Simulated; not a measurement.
An input (r2SCAN (PAW, spin-orbit coupling left out)):

Input:
```yaml
crystal:
  lattice:
    - [-1.8443928293, 1.8443928293, 1.8443928293]
    - [1.8443928293, -1.8443928293, 1.8443928293]
    - [1.8443928293, 1.8443928293, -1.8443928293]
  atoms:
    - { symbol: Sc, position: [0, 0, 0] }
basis: { ecutwfc: 500, ecutrho_ratio: 4, xc_grid: 4, fft_grid_basis: typed }
kpoints: { mp_grid: { grid: [18, 18, 18] } }
hamiltonian:
  xc: r2scan
  dispersion: none
  pseudopotentials: { kind: paw }
scf: { occupations: { method: fermi_dirac, width: 0.05 }, convergence: { dr2_threshold: 0.0000000001 } }
output: { forces: true, stress: true }
checkpoint: { write: state.ck, write_every: 1000 }
```

### Question
Which symmetry and how many k-points will the program report, and about how many plane waves at Γ?

### Answer
Space group Im-3m (ITA 229) with 48 operations, k-points 195 of 5832, and 627 plane waves at Γ.

Whether these cells are dynamically stable was not tested. All final runs are without spin polarisation. The cell was made from Cr by this change: Cr → Sc; the result is body-centred cubic Sc, the structure of scandium's high-temperature phase (at room temperature it is hexagonal close-packed). Sc has a high density of states at the Fermi level and may be magnetic at this level.
